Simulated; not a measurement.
We look at the energy of the reaction as written. Reaction: 1/4 cell B + 3/8 F2 (gas) → cell A. The sign is products less reactants.

Cell A: a slab of W (bcc, Im-3m) cut along (110), 6 atoms, oblique cell of 3.18 × 2.76 Å (7.2 Å²), symmetry P2 within 0.02 Å, 10.5 Å thick under 16 Å of vacuum, in-plane vectors held at the crystal's; planes from bottom to top: W × 5 | F, its two faces unlike (dipole correction applied); added, foreign or displaced atoms, above the top plane: F bound to 2 W at 2.12 Å; spin state with PBE: run without spin, k-point mesh 18×20×1.
```xyz
6
Lattice="3.1837 0.0000 0.0000 1.5919 2.2512 0.0000 0.0000 0.0000 26.3729" Properties=species:S:1:pos:R:3 pbc="T T T"
W      0.1316    -0.0930     8.0382
W      1.7234    -0.0931    10.2123
W      0.1322    -0.0933    12.4720
W      1.7240    -0.0936    14.7224
W      0.1333    -0.0941    16.9158
F      0.9310     1.0298    18.5245
```

Cell B: a slab of W (bcc, Im-3m) cut along (110), 21 atoms, oblique cell of 6.37 × 5.51 Å (28.7 Å²), symmetry Cm within 0.02 Å, 10.4 Å thick under 16 Å of vacuum, in-plane vectors held at the crystal's; planes from bottom to top: W4 × 5 | F; added, foreign or displaced atoms, above the top plane: F bound to 3 W at 2.10–2.41 Å; spin state with PBE: run without spin, k-point mesh 9×10×1.
```
CELL_PARAMETERS angstrom
      6.36741     0.00000     0.00000
      3.18370     4.50244     0.00000
      0.00000     0.00000    26.37291
ATOMIC_POSITIONS crystal
  W  0.00124 0.99820 0.30597
  W  0.50054 0.99820 0.30597
  W  0.00054 0.49891 0.30582
  W  0.50130 0.49736 0.30586
  W  0.75091 0.49818 0.38828
  W  0.25086 0.49826 0.38828
  W  0.75081 0.99838 0.38829
  W  0.25095 0.99812 0.38804
  W  0.00104 0.99797 0.47393
  W  0.50094 0.99810 0.47392
  W  0.00152 0.49698 0.47369
  W  0.50064 0.49876 0.47375
  W  0.75297 0.49612 0.55955
  W  0.25091 0.49617 0.55956
  W  0.75294 0.99418 0.55901
  W  0.25094 0.99807 0.55963
  W  0.00880 0.98185 0.64249
  W  0.50936 0.98184 0.64248
  W  0.99028 0.51944 0.64303
  W  0.50780 0.48436 0.63996
  F  0.15220 0.19555 0.70042
```

Reference: an isolated F2 molecule (singlet) in a box of 11 × 11 × 13 Å.

Computed with an electronic-structure code (plane waves, PAW), the program's default PAW set, cutoff 420 eV, 500 eV for r2SCAN. The structures are at rest with PBE, within the held lattices; other levels are single points on them. Neutral cells; Fermi-Dirac smearing of at most 0.10 eV in the solids, energies taken to zero width. The lattices are those relaxed with PBE, so at other levels the solids can be strained, which adds to the spread. A dispersion term (D3(BJ), or D4 for r2SCAN) was computed beside these levels and is taken off wherever the name lacks it. The PAW files were made for PBE and serve at the other functionals too. Space groups of crystals are read within 0.01 Å. Nuclei at rest; no vibrational terms. No structure search was made; lower ones may exist. Spin-orbit coupling is left out. The d electrons get no Hubbard U. Values are for these cell sizes. Cell B has symmetry Cm within 0.02 Å and got no random move, so less symmetric positions, which may lie lower, weren't tried.

Problem. Estimate the value that r2SCAN returns for this input.

Solution. -3.02 eV, for 1/4 cell B + 3/8 F2 (gas) → cell A.

Problem. How does the value move with the functional?

Solution. 
| Level | value (eV) | less r2SCAN |
|---|---|---|
| PBE | -2.76 | 0.26 |

The levels shown span 0.26 eV, from r2SCAN (-3.02) to PBE (-2.76).

The program is a first-principles code.
